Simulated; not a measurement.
System: interstitial H in RbAlF4 (P4/mbm) (charge state +1). Calculation: PBE, PAW (plane waves to 420 eV).

Cell of 96 host sites held at the relaxed PBE lattice; the Γ point alone; Fermi-Dirac width 0.01 eV, spin-restricted; finite-size errors left in. No zero-point or tunnelling terms. The charge state is imposed; whether it is stable for some Fermi level was not computed. Sites that were not tried may lie lower.

Barriers: single points on a 2×2×2 k-point mesh shifted by half a step at the bands' geometries.

The step: a concerted move, in which H travels most; the atom moves 2.55 Å along (-0.25, -0.25, 0.27) of the unit cell; the moving atom starts with neighbours 2 F at 1.15, F at 2.19 Å and ends with F at 1.05, F at 1.26 Å.

### Question
What is the computed migration barrier of this step (PBE, PAW)?

### Answer
0.89 eV forward and 0.61 eV backward. At the saddle the moving atom has neighbours F at 0.94, F at 2.15 Å. The saddle point's order was not checked.
